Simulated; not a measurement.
System: MgB4 (Pnma, No. 62). Method: HSE06 (plane waves, PAW).

Run with plane-wave cutoff 460 eV, 6×4×4 k mesh (along the axes of the cell as run), Fermi–Dirac smearing 0.01 eV, scalar-relativistic PAW data made under PBE.

Cell (relaxed at this level):

```cif
data_B16Mg4
_chemical_formula_sum 'Mg4 B16'
_space_group_name_H-M_alt 'Pnma'
_space_group_IT_number 62
_space_group_name_Hall '-P 2ac 2n'
_cell_length_a 5.44439
_cell_length_b 4.37241
_cell_length_c 7.41917
_cell_angle_alpha 90.000
_cell_angle_beta 90.000
_cell_angle_gamma 90.000
loop_
_space_group_symop_operation_xyz
  'x, y, z'
  '-x, -y, -z'
  '-x+1/2, -y, z+1/2'
  'x+1/2, y, -z+1/2'
  'x+1/2, -y+1/2, -z+1/2'
  '-x+1/2, y+1/2, z+1/2'
  '-x, y+1/2, -z'
  'x, -y+1/2, z'
loop_
_atom_site_label
_atom_site_type_symbol
_atom_site_symmetry_multiplicity
_atom_site_Wyckoff_symbol
_atom_site_fract_x
_atom_site_fract_y
_atom_site_fract_z
_atom_site_occupancy
Mg1 Mg 4 c 0.04818 0.25000 0.36218 1
B1 B 4 c 0.22301 0.25000 0.65399 1
B2 B 4 c 0.05459 0.25000 0.85334 1
B3 B 8 d 0.13233 0.05786 0.06324 1
```

Predict the band gap, smallest direct gap on the k points sampled and direct gap at Γ.


- band gap = 0.68 eV (indirect)
- smallest direct gap on the k points sampled = 1.21 eV
- direct gap at Γ = 1.21 eV
